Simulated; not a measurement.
The starting structures come from a database of crystals and need not be the phases stable at ambient conditions.

By PBEsol, the system below comes out a metal in the ferromagnetic order imposed here. Real rock-salt MnSe is an antiferromagnetic semiconductor, so the conductance is that of a hypothetical magnetic state.

Input:

```yaml
crystal:
  lattice:
    - [3.86687, 0.00000, 0.00000]
    - [0.00000, 3.86687, 0.00000]
    - [1.93344, -1.93344, 2.73429]
  atoms:
    - { symbol: Mn, position: [0.00000, 0.00000, 0.00000] }
    - { symbol: Se, position: [0.50000, 0.50000, 0.00000] }
```

Space group of this cell: Fm-3m, rock salt. The cell is taken as given; by PBEsol its mean pressure is -6.0 GPa.

Signs of the converged moments (0: under 0.4 μB), in the order of the atoms: + 0.

The current flows along the normal of the first two printed cell vectors, the (001) plane of the conventional cell. No spin-orbit coupling; the value is a mean over 0.1 eV about the Fermi level. The run is spin-polarised; the ferromagnetic order is imposed and was not compared with others.

Predict the ballistic conductance per area from the program with PBEsol.

0.41 × 10¹⁵ S/m² for both spins, 0.25 from spin up and 0.16 from spin down (polarisation 22 %).
